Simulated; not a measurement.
**O on the 1x1 (111) surface of fluorite (cut with top plane F), one in a 2x2 cell, started at the site 'top F'**

Host crystal: fluorite, with a band gap (PBE, scalar-relativistic without spin-orbit coupling).

These are r2SCAN, at the PBE geometry and the start's symmetry (plane waves to 500 eV, PAW) values and carry that method's errors.

Model: 37-atom slab, 8.0 Å thick at the start under the adsorbate (thin: gaps and levels are the slab's own), 3x3x1 mesh, Fermi-Dirac 0.01 eV, dipole correction, single point; on the structure that PBE left under its start's symmetry; spin-polarised, no spin-orbit, no U, no dispersion correction. The starting moment vanished. The program's check for a lower electronic state was not made. It is one chosen start, not shown to be the lowest state of the adsorbate.

The energy of the end state, in which the adsorbate rearranged the host, against ½ O2(g) at the same level comes out as 2.85 eV and the gap of the slab on its k-mesh is 4.20 eV. The highest filled level below the top vacuum level is 7.73 eV. The change of the step from the bottom to the top vacuum level, against the clean slab comes out as -0.20 eV and the height of the binding atom over the mean of the host atoms within 0.3 Å of the top one is 0.090 Å. The magnetic moment of the cell is 0.00 μB.

A negative adsorption energy means that the adsorbate is more stable on the surface than in its reference.
